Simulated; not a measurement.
Base system: Li₂S in the anti-fluorite structure (space group Fm-3m, No. 225).

```yaml
crystal:
  lattice:
    - [0.00000, 2.85283, 2.85283]
    - [2.85283, 0.00000, 2.85283]
    - [2.85283, 2.85283, 0.00000]
  atoms:
    - { symbol: Li, position: [0.25000, 0.25000, 0.25000] }
    - { symbol: Li, position: [0.75000, 0.75000, 0.75000] }
    - { symbol: S, position: [0.00000, 0.00000, 0.00000] }
```

Cartesian axes are those of the cell as printed.

Calculations: PBE, PAW, 420 eV (no SOC).

Strains are applied to the cell and any free atomic positions relax; under biaxial strain the out-of-plane vector relaxes too.

One change was made to it. Results:

The pressure (mean of the normal stresses, compression positive) goes from zero to 0.55 GPa; the band gap decreases by 0.02 eV (3.39 eV → 3.37 eV); the energy rises by 0.7 meV/atom; the valence-band top at Γ (three highest levels, from the VBM) becomes 0.00, 0.00, -0.04 eV (base: 0.00, 0.00, 0.00 eV); the shortest interatomic distance falls by 0.016 Å to 2.455 Å.

Task: Which of these changes matches the shifts?
A) biaxial strain +0.83 %, plane normal [111], relaxed out of plane
B) biaxial strain −1.67 %, plane normal [111], relaxed out of plane
C) biaxial strain −0.83 %, plane normal [111], relaxed out of plane
D) biaxial strain −1.25 %, plane normal [111], relaxed out of plane
E) biaxial strain +0.42 %, plane normal [111], relaxed out of plane

Result: C, biaxial strain −0.83 %, plane normal [111], relaxed out of plane. For comparison, the valence-band top at Γ in the other runs: biaxial strain +0.83 %, plane normal [111], relaxed out of plane gives 0.00, -0.04, -0.04 eV; biaxial strain −1.67 %, plane normal [111], relaxed out of plane gives 0.00, 0.00, -0.09 eV; biaxial strain −1.25 %, plane normal [111], relaxed out of plane gives 0.00, 0.00, -0.07 eV; biaxial strain +0.42 %, plane normal [111], relaxed out of plane gives 0.00, -0.02, -0.02 eV.

No phonon test of stability was made.
